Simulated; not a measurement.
Se vacancy + Se vacancy in monolayer 1H MoSe2 (start: the Se site; Se 3.34 Å away, along c; 48-site cell, 3×3×1 Γ-centred sampling), charge 0. These are PBE, PAW (plane waves to 420 eV) values and carry that method's errors.

* **total energy of the defect cell**: -243396.4677 eV
* **total energy of the perfect cell**: -254339.6276 eV
* **μ(Se) in trigonal Se, atoms added −2**: -5469.0792 eV
* **Δμ(Se), Mo-rich**: -1.024 eV

### Question
Work out the formation energy.

### Answer
E_f = E(defect) − E(perfect) − Σ n μ = 10943.160 − (10940.206) = 2.95 eV.
